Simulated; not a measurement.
Adsorption energy and surface dipole of H on the unreconstructed (001) (indexed on the two-atom tetragonal cell) surface of TiAl (top plane Al), one in a 2x2 cell, started at the site 'bridge Al-Al (span 2.8 Å)', worked from the runs' numbers; total energies count from the potentials' own zero.

Calculation: PBE (plane waves to 420 eV, PAW).

Slab: 21 atoms, 7.9 Å thick at the start under the adsorbate (thin: gaps and levels are the slab's own); k 5x5x1, smearing 0.1 eV, dipole-corrected; 8 atoms held, the rest relaxed; symmetry of the start imposed; no spin, no spin-orbit, no U, no dispersion correction.

```json
[
 {"quantity": "slab with the adsorbate", "value": "-26464.941 eV"},
 {"quantity": "clean slab, same cell and mesh", "value": "-26448.894 eV"},
 {"quantity": "reference, ½ H2(g)", "value": "-15.872 eV"},
 {"quantity": "area of the cell", "value": "31.93 Å²"},
 {"quantity": "shift of the top vacuum level on adsorption", "value": "-0.051 eV"}
]
```

Task: What is the adsorption energy against this reference?

Result: E(slab + adsorbate) − E(slab) − E(reference) = -0.17 eV, so the adsorbate is more stable on the surface than in the reference, at a coverage of 3.13 a nm².

Task: What dipole does the adsorbate add along the outward normal (Helmholtz relation, ε₀ = 0.005526 e/(V·Å))?

Result: p = −ε₀·A·ΔV = 0.009 e·Å = 0.04 D; its positive end points to the vacuum, which lowers the vacuum level.
